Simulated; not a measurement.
# SnSe: thickness series

The parent structure is SnSe in the GeS type structure (space group Pnma, No. 62; a = 11.5358 Å, b = 4.1209 Å, c = 4.5782 Å; layered, stacked along the Cartesian x axis).

Free-standing slabs (4 atom(s) a layer) normal to the stacking axis with 15 Å of vacuum; in-plane cell relaxed.

All numbers come from an electronic-structure code, r2SCAN+rVV10, PAW, cutoff 500 eV, no spin-orbit coupling.

```csv
case,gap character,band gap,smallest direct gap
base,–,0.89 eV,1.18 eV
1 layer,"indirect, Γ–Z (75 % along) → Γ–X (78 % along)",1.42 eV,1.59 eV
2 layers,"indirect, k = (0, 0.429, 0) in the run's primitive reciprocal basis → k = (3/8, 0, 0) in the run's primitive reciprocal basis",1.16 eV,1.49 eV
3 layers,"indirect, k = (0, 0.429, 0) in the run's primitive reciprocal basis → Γ–X (67 % along)",1.07 eV,1.42 eV
```

No phonon test of stability was made. k-point labels follow each cell's own Brillouin zone.
